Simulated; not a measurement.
The band gap in a series of structures.

Cell A: BN (zinc blende, F-43m), 2 atoms in the cell, k-point mesh 16×16×16 on the run's own vectors.
```yaml
crystal:
  lattice:
    - [0.00000, 1.81199, 1.81199]
    - [1.81199, 0.00000, 1.81199]
    - [1.81199, 1.81199, 0.00000]
  atoms:
    - { symbol: B, position: [0.00000, 0.00000, 0.00000] }
    - { symbol: N, position: [0.25000, 0.25000, 0.25000] }
```

Cell B: BN (rock salt, Fm-3m), 2 atoms in the cell; this is a structure built by hand that this text hasn't matched to a measured one, k-point mesh 16×16×16 on the run's own vectors.
```
BN
1.0
    0.00000     1.75147     1.75147
    1.75147     0.00000     1.75147
    1.75147     1.75147     0.00000
B N
1 1
Cartesian
  0.00000   0.00000   0.00000
  1.75147   1.75147   1.75147
```

Cell C: LiF (zinc blende, F-43m), 2 atoms in the cell; this is a structure built by hand that this text hasn't matched to a measured one, k-point mesh 14×14×14 on the run's own vectors.
```yaml
crystal:
  lattice:
    - [0.00000, 2.18155, 2.18155]
    - [2.18155, 0.00000, 2.18155]
    - [2.18155, 2.18155, 0.00000]
  atoms:
    - { symbol: Li, position: [0.00000, 0.00000, 0.00000] }
    - { symbol: F, position: [0.75000, 0.75000, 0.75000] }
```

Cell D: LiF (rock salt, Fm-3m), 2 atoms in the cell, k-point mesh 14×14×14 on the run's own vectors.
```
LiF
1.0
    0.00000     2.03342     2.03342
    2.03342     0.00000     2.03342
    2.03342     2.03342     0.00000
Li F
1 1
Cartesian
  0.00000   0.00000   0.00000
  2.03342   2.03342   2.03342
```

Computed with an electronic-structure code (plane waves, PAW), its PAW set soft_1, cutoff 420 eV, 500 eV for r2SCAN. The structures are at rest with PBE; other levels are single points on them. HSE06 runs on coarser k-point meshes, its gaps mended by the PBE difference between the two meshes. Neutral cells; Fermi-Dirac smearing of at most 0.05 eV in the solids, energies taken to zero width. The lattices are those relaxed with PBE, so at other levels the solids can be strained, which adds to the spread. A dispersion term ran beside these levels; it doesn't touch the electrons. Gaps are highest filled to lowest empty Kohn-Sham level on the run's k-point mesh, states of defects and surfaces included; edges off the mesh make the true gap smaller, and under 0.08 eV counts as none.

### Question
What does HSE06 give for the band gap of each cell (eV)?

### Answer
```
system  HSE06
------  -----
A        5.77
B        2.17
C        9.81
D       11.13
```

With HSE06 the value is lowest for B and highest for D.

### Question
And at the other levels?

### Answer
| system | PBE | r2SCAN |
|---|---|---|
| A | 4.46 (indirect) | 4.98 (indirect) |
| B | 1.18 (indirect) | 1.31 (indirect) |
| C | 7.66 (direct) | 8.38 (direct) |
| D | 8.84 (direct) | 9.80 (direct) |

With PBE the value is lowest for B and highest for D. With r2SCAN the value is lowest for B and highest for D.

The program is a first-principles code.
